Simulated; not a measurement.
Smallest direct gap on the k points sampled of CsCl-type TlI (high-temperature phase) at several levels of theory

No measured gap is given here.

```json
[
 {"level (code)": "LDA+SOC", "value (eV)": "1.43"},
 {"level (code)": "BLYP", "value (eV)": "2.11"},
 {"level (code)": "PBEsol+SOC", "value (eV)": "1.50"},
 {"level (code)": "r²SCAN+SOC", "value (eV)": "2.03"},
 {"level (code)": "B3LYP (VWN-RPA form)", "value (eV)": "3.10"},
 {"level (code)": "HSE06+SOC", "value (eV)": "2.23"},
 {"level (code)": "PBE0", "value (eV)": "3.22"},
 {"level (code)": "r²SCAN0", "value (eV)": "3.53"},
 {"level (code)": "Hartree–Fock", "value (eV)": "7.51"},
 {"level (code)": "G0W0@HSE06", "value (eV)": "3.28 ± 0.02"},
 {"level (code)": "G0W0@r²SCAN", "value (eV)": "3.24"}
]
```

Computed values are for a static lattice. Levels without +SOC have no spin–orbit coupling; where heavier elements are present it shifts gaps, mostly down, and can invert bands.  A ± on a computed value is a rough bar: the spread of its extrapolation, a floor set from checks against published values, or a statistical error. G0W0@HSE06: GW on a hybrid start was not checked against another program. Values are at the measured cell. Cutoffs and k meshes differ between the levels. The program's density-functional and Hartree–Fock values are scalar-relativistic unless marked +SOC, with PAW data made under PBE.

The program is an electronic-structure code.
